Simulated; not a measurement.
Base system: Se (space group P3_121, No. 152; a = 4.0394 Å, c = 5.1207 Å; made of chains).

It is then changed as follows: every Se is replaced by Br, then cell and atoms are relaxed. The chains are lost, and Br ends up simple cubic (Pm-3m, a = 3.019 Å, one atom per cell).

Levels (PAW): PBEsol (420 eV, no spin-orbit coupling); PBEsol+SOC (420 eV, with spin-orbit coupling).

The geometry is relaxed with PBEsol.

* **PBEsol pressure**: 0.0 GPa

Task: What does PBEsol+SOC give at this geometry for the pressure?

Result: The pressure goes from zero to 0.3 GPa.

Single points use the geometry relaxed with PBEsol. The spin-orbit shifts are approximate. No phonon test of stability was made. As relaxed here, Br is a hypothetical phase, not in the database extracts checked. The runs without spin-orbit coupling are not spin-polarised. No dispersion term is included in the PBEsol runs.
